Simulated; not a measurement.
# A computed series for RbCl: thickness series

Start from RbCl in the rock salt structure (space group Fm-3m, No. 225; a = 6.6978 Å). Axes: x, y, z lie along the cube axes.

Free-standing slabs (2 atom(s) a layer) normal to the z axis with 15 Å of vacuum; in-plane cell held at bulk.

Computed with PBE, without spin-orbit coupling.

Notes on the quantities. layer's space group: with vacuum.

| variant | band gap | thickness between the outermost nuclei | layer's space group | gap character |
|---|---|---|---|---|
| base | 4.84 eV | – | – | – |
| 1 layer | ___ | – | P4/mmm (No. 123) | ___ |
| 2 layers | 4.70 eV | 3.31 Å | P4/nmm (No. 129) | direct at Γ |
| 3 layers | 4.69 eV | 6.67 Å | P4/mmm (No. 123) | direct at Γ |
| 4 layers | 4.70 eV | 10.02 Å | P4/nmm (No. 129) | direct at Γ |
| 5 layers | 4.71 eV | 13.37 Å | P4/mmm (No. 123) | direct at Γ |
| 6 layers | 4.71 eV | 16.72 Å | P4/nmm (No. 129) | direct at Γ |
| 7 layers | 4.71 eV | 20.07 Å | P4/mmm (No. 123) | direct at Γ |

What belongs in the blanks?


- 1 layer, band gap: 4.44 eV
- 1 layer, gap character: indirect, M → Γ

Gaps are read on the SCF mesh and a high-symmetry path. Whether these cells are dynamically stable was not tested. k-point labels follow each cell's own Brillouin zone.
